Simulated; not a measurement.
TaSi₂ (P6₄22, No. 181)

Computed with PBE-D3(BJ) (plane waves, PAW).

Run with plane-wave cutoff 500 eV, scalar-relativistic PAW data made under PBE.

Cell (relaxed at this level):

```
CELL_PARAMETERS angstrom
      4.74668     0.00000     0.00000
     -2.37334     4.11075     0.00000
      0.00000     0.00000     6.54110
ATOMIC_POSITIONS crystal
  Ta 0.00000 0.50000 0.33333
  Ta 0.50000 0.00000 0.00000
  Ta 0.50000 0.50000 0.66667
  Si 0.84095 0.68190 0.00000
  Si 0.15905 0.84095 0.66667
  Si 0.31810 0.15905 0.33333
  Si 0.15905 0.31810 0.00000
  Si 0.84095 0.15905 0.66667
  Si 0.68190 0.84095 0.33333
```

For TaSi₂ (P6₄22, No. 181), the volume per atom comes out as 14.18 Å³/atom. The equilibrium lattice constant a is 4.747 Å. The lattice parameter c comes out as 6.541 Å.

Spin–orbit coupling is not included.
